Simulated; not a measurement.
**What uniaxial strain ε_yy = +1.99 % does to Bi**

Start from Bi (space group R-3m, No. 166; a = 4.472 Å, c = 11.265 Å (hexagonal axes); relaxed with 0.1 eV smearing). Axes: x lies along a and z along c of the hexagonal cell.

One thing is altered: uniaxial strain ε_yy = +1.99 %, all other strain components held at zero, atoms relaxed at fixed cell.

All numbers come from PBEsol-D3(BJ), spin-orbit coupling left out. Γ-centred 16×16×16 mesh, Fermi–Dirac width 0.1 eV.

The space group becomes C2/m (No. 12) (base: R-3m (No. 166)) and the shortest interatomic distance decreases by 0.004 Å to 3.063 Å. The energy increases by 3.1 meV/atom and the pressure (mean of the normal stresses, compression positive) goes from zero to -1.0 GPa. The band gap remains zero and the largest internal atomic displacement is 0.024 Å. The stress (xx, yy, zz, yz, xz, xy; compression positive) comes out as (-0.7, -1.5, -0.7, -0.1, 0.0, 0.0) GPa.

Final structure:

```yaml
crystal:
  lattice:
    - [2.23622, 1.31678, 3.75508]
    - [-2.23622, 1.31678, 3.75508]
    - [0.00000, -2.63355, 3.75508]
  atoms:
    - { symbol: Bi, position: [0.23653, 0.23653, 0.24527] }
    - { symbol: Bi, position: [0.76347, 0.76347, 0.75473] }
```

Cost of the whole job for the changed cell (relaxation, final SCF and bands): very roughly 6 core-minutes.

With Bi present, leaving out spin-orbit coupling can change the band edges. Whether these cells are dynamically stable was not tested.
